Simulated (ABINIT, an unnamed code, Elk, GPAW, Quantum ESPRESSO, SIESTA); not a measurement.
Code comparison for Zr2HC (P3m1, 4 atoms in the cell)

Self-consistent single point, at a second geometry (lattice scaled by 0.98). First geometry:

```yaml
crystal:
  lattice:
    - [3.34191, 0.00000, 0.00000]
    - [-1.67095, 2.89418, 0.00000]
    - [0.00000, 0.00000, 5.46510]
  atoms:
    - { symbol: Zr, position: [0.00000, 0.00000, 0.76577] }
    - { symbol: Zr, position: [0.33333, 0.66667, 0.23473] }
    - { symbol: H, position: [0.00000, 0.00000, 0.38768] }
    - { symbol: C, position: [0.66667, 0.33333, 0.99582] }
```

Shared settings, as the unnamed code writes them: kpoints.mp_grid.grid = 13 13 7; scf.occupations.method = fermi_dirac; scf.occupations.width = 0.0073 Ry. Potentials and cutoffs stand in the table.

```
code                                                                                                                                      model  ΔF from the first geometry (meV/atom)  pressure (GPa)  largest force (eV/Å)       cutoff
----------------  -----------------------------------------------------------------------------------------------------------------------------  -------------------------------------  --------------  --------------------  -----------
Quantum ESPRESSO                                                                           PBEsol, GBRV 1.5 ultrasoft (PBESOL) pseudopotentials                                    6.3            7.04                 0.255        40 Ry
unnamed                                                                                                         PBEsol, PAW files made with PBE                                    7.0            7.19                 0.264      30.9 Ry
GPAW                                                                                      PBEsol, GPAW PAW datasets PBEsol (made by gpaw-setup)                                    3.9               –                 0.224       950 eV
Elk                                                             PBEsol, all-electron FP-LAPW, Elk's shipped species files, default APW+lo basis                                   10.7               –                     –      default
ABINIT                                                           PBEsol, norm-conserving pseudopotentials (PseudoDojo nc-sr-04 PBEsol standard)                                    7.7            7.41                 0.283        82 Ry
SIESTA            GGA PBEsol, numerical atomic orbitals DZP, PseudoDojo PBEsol standard norm-conserving potentials (rewritten from UPF to PSML)                                    3.8            6.81                 0.499  grid 300 Ry
```

Size of the force on each atom (eV/Å): Sizes of forces hide their directions.

| code | Zr1 | Zr2 | H3 | C4 |
|---|---|---|---|---|
| Quantum ESPRESSO | 0.255 | 0.249 | 0.033 | 0.027 |
| unnamed code | 0.264 | 0.258 | 0.034 | 0.027 |
| GPAW | 0.224 | 0.213 | 0.035 | 0.024 |
| ABINIT | 0.283 | 0.276 | 0.034 | 0.028 |
| SIESTA | 0.494 | 0.499 | 0.047 | 0.051 |

A dash marks a value that a program does not give, or that is left out as unsure.

The spread over the programs that give each value: ΔF from the first geometry within 6.9 meV/atom; pressure within 0.60 GPa; largest force within 0.275 eV/Å.

SIESTA uses small atom-centred bases, whose incompleteness enters pressures, forces and empty levels differently from a plane-wave cutoff. Elk treats all electrons, but the usual bases taken here (sphere radii, linearisation, local orbitals, empty states) were not tested for convergence, so the values are no reference for the others. The unnamed code's pressure is given at a fixed set of plane waves, as the other plane-wave codes print theirs; with its correction for the finite basis it is 7.28 GPa. The pressure of GPAW is left out: its cutoff lies under the one at which its stress was checked. In the force vectors, SIESTA (by 0.246) lies more than 0.08 eV/Å from the median of the plane-wave programs.

The starting cell comes from a database of computed structures (which also holds hypothetical and non-ambient phases and stackings), without a prior relaxation at this level. For this run, on top of that: lattice scaled by 0.98.

Keys are those of the unnamed code.
